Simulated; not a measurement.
Take TiC in the rock salt structure (space group Fm-3m, No. 225; a = 4.3330 Å; relaxed with 0.1 eV smearing) as the base. Axes: x, y, z lie along the cube axes.

Structures relaxed with PBE (plane waves to 420 eV, PAW, spin-orbit coupling left out).

Base:

Simulated powder pattern, Mo Kα, λ = 0.71073 Å (kinematic, ideal powder, no thermal factors, no anomalous dispersion; the 10 strongest lines at most, above 2 %, up to 2θ = 40°):

```tsv
2θ (°)	I/Imax (%)	hkl
16.33	84	(111)
18.88	100	(200)
26.83	63	(220)
31.57	34	(311)
33.01	20	(222)
38.30	8.8	(400)
```

After one change:

Simulated powder pattern, Mo Kα, λ = 0.71073 Å (kinematic, ideal powder, no thermal factors, no anomalous dispersion; the 10 strongest lines at most, above 2 %, up to 2θ = 40°):

| 2θ (°) | I/Imax (%) |
|---|---|
| 15.85 | 82 |
| 18.32 | 100 |
| 26.03 | 64 |
| 30.62 | 35 |
| 32.02 | 21 |
| 37.14 | 9.0 |

Q: Name the change that was made.
(A) uniaxial strain ε_xx = +3.52 %
(B) biaxial strain +1.16 %, plane normal [111], relaxed out of plane
(C) uniaxial strain ε_yy = −5.97 %
(D) isotropic strain +3.02 %

A: D, isotropic strain +3.02 %. Its volume per atom is 11.12 Å³ against 10.17 Å³, and its space group is Fm-3m (No. 225).

Stability against distortions was not tested. The final runs are not spin-polarised.

The program is a quantum-chemistry and plane-wave code.
